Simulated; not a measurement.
The (115) surface of silicon, 2 pairs of surface atoms bonded, Cl on every dangling bond (bottom of the slab: built like the top, H on every dangling bond, free)

Method: PBE (plane waves to 420 eV, PAW).

Slab: 60 atoms, 15.8 Å thick at the start with caps and adatoms; k 4x3x1, smearing 0.025 eV, dipole-corrected; 8 atoms held, the rest relaxed; no symmetry held; no spin, no spin-orbit, no U. It is one candidate, not shown to be the stable structure of the face.

```yaml
gap_of_the_slab_on_its_k_mesh: 1.17 eV (widened by confinement in the thin slab; bulk silicon with PBE: 0.61 eV)
highest_filled_level_below_the_top_vacuum_level: 6.03 eV
energy_released_by_relaxation: 2.37 eV (whole slab, both faces; from a built start with the surface pairs already drawn together and capped, not from the bare bulk cut)
cost: about 30 core-minutes (a rough figure)
```
